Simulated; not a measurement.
A run: TlBr with a change (biaxial strain −3.00 %, plane normal [001], relaxed out of plane); LDA (PAW, without spin-orbit coupling).

Input:

Input:
```yaml
crystal:
  lattice:
    - [3.7243414273, 0, 0]
    - [0, 3.7243414273, 0]
    - [0, 0, 3.8971201533]
  atoms:
    - { symbol: Tl, position: [0, 0, 0] }
    - { symbol: Br, position: [0.5, 0.5, 0.5] }
basis: { ecutwfc: 420, ecutrho_ratio: 4, xc_grid: 2, fft_grid_basis: typed }
kpoints: { mp_grid: { grid: [9, 9, 9] } }
hamiltonian:
  xc: lda
  dispersion: none
  pseudopotentials: { kind: paw }
scf: { occupations: { method: fermi_dirac, width: 0.05 } }
relax: { f_tol: 0.005, max_steps: 50, cell: { stress_tol: 0.01, fix: [a, b, gamma] } }
output: { forces: true, stress: true }
checkpoint: { write: state.ck, write_every: 1000 }
```

Output (explanatory and most iteration lines left out):

```
Relaxation: its limit of steps is 50 (relax.max_steps)
Pseudopotential: Tl, paw, valence charge 13
Pseudopotential: Br, paw, valence charge 7
Crystal: 2 atoms, lattice volume = 54.056 Å³
Basis set: ecut = 420 eV, 1045 PW (Γ), exchange–correlation on 50×50×54 points (8 copies of the dense FFT grid, shifted against one another)
Bands: 14, of which v1, the nominal top of the filled ones, is band 10 counted from 1 (9 counted from 0)
Symmetry: 16 space group operations
Space group: P4/mmm (ITA 123), of the structure as read, at distance tolerance 3.8e-5 Å
k-points: 75 of 729
Functional: x = slater, c = lda
SCF iter   1: F=—  HF=-13841.913271 eV  |F-HF|=—  |Δ(HF+E_count)|=         —  Δρ=4.70e-3  dr2=1.10e-2  ethr=1.77e-3  ⟨swp⟩=6.2  Hψ=5946  notcnv=0
SCF iter   2: F=—  HF=-13841.908083 eV  |F-HF|=—  |Δ(HF+E_count)|=   5.19e-3  Δρ=1.79e-3  dr2=8.94e-4  ethr=5.50e-5  ⟨swp⟩=2.2  Hψ=2428  notcnv=0
SCF 1 converged in 6 iterations: F = -13841.907818 eV  dr2 = 8.97e-9
relax step   1: F+E_penalty+E_count = -13841.90781780 eV  Δ(F+E_penalty+E_count) = +0.000e0 eV  max|allowed force component| = 9.861e-32 eV/Å  Δτ_max = 0.0000 Å  P = +1.716 GPa  Ω = 54.056 Å³  fix = [a, b, gamma]  reactions: a +2.091, b +2.091 GPa  (6 SCF iters, dr2 threshold 1.00e-7 eV, accepted)
[... steps on the carried basis left out ...]
relax step   4: F+E_penalty+E_count = -13841.91035902 eV  Δ(F+E_penalty+E_count) = +1.767e-6 eV  max|allowed force component| = 4.437e-31 eV/Å  Δτ_max = 0.0000 Å  P = +1.025 GPa  Ω = 54.972 Å³  energy of the carried Pulay correction = -1.849e-4 eV  fix = [a, b, gamma]  reactions: a +1.537, b +1.537 GPa  (4 SCF iters, dr2 threshold 3.07e-10 eV, accepted)
Crystal: 2 atoms, lattice volume = 54.972 Å³
SCF iter   1: F=—  HF=-13841.910540 eV  |F-HF|=—  |Δ(HF+E_count)|=         —  Δρ=2.95e-5  dr2=7.03e-8  ethr=1.08e-7  ⟨swp⟩=4.7  Hψ=9981  notcnv=0
SCF iter   2: F=—  HF=-13841.910538 eV  |F-HF|=—  |Δ(HF+E_count)|=   2.00e-6  Δρ=1.44e-5  dr2=1.38e-8  ethr=3.52e-10  ⟨swp⟩=2.9  Hψ=1931  notcnv=0
SCF 5 converged in 6 iterations: F = -13841.910538 eV  dr2 = 7.82e-13
SCF converged after 6 iterations
Free energy (F): -13841.910538 eV
Internal energy: -13841.910538 eV  (E = F + TS)
E sigma→0 (E₀):  -13841.910538 eV
Entropy (-TS):   -0.000000 eV (-0.000 meV/atom)
Fermi energy:    7.451874 eV
--- Forces (eV/Å), atoms counted from 1 ---
  atom   1  Tl    -0.00000000     0.00000000     0.00000000
  atom   2  Br     0.00000000     0.00000000     0.00000000
--- Stress (GPa, compression-positive) ---
        1.536146       0.000000       0.000000
        0.000000       1.536146       0.000000
        0.000000       0.000000      -0.001495
  P = ⅓ Tr σ = 1.0236 GPa (10.236 kbar)
--- Relaxed structure (4 steps of the walk, 4 accepted, 1 SCFs on fresh bases) ---
  cell:  # Å, volume = 54.9718 Å³
    - [3.7243414273, 0.0, 0.0]
    - [0.0, 3.7243414273, 0.0]
    - [0.0, 0.0, 3.963157350451592]
  atoms:
    - { symbol: Tl, position: [-1.615998746056497e-36, 0.0, 0.0] }
    - { symbol: Br, position: [0.5, 0.5, 0.49999999999999994] }
```

With Tl present, leaving out spin-orbit coupling can change the band edges. Stability against distortions was not tested. The cell was made from TlBr in the CsCl type structure (space group Pm-3m, No. 221) by this change: biaxial strain −3.00 %, plane normal [001], relaxed out of plane.
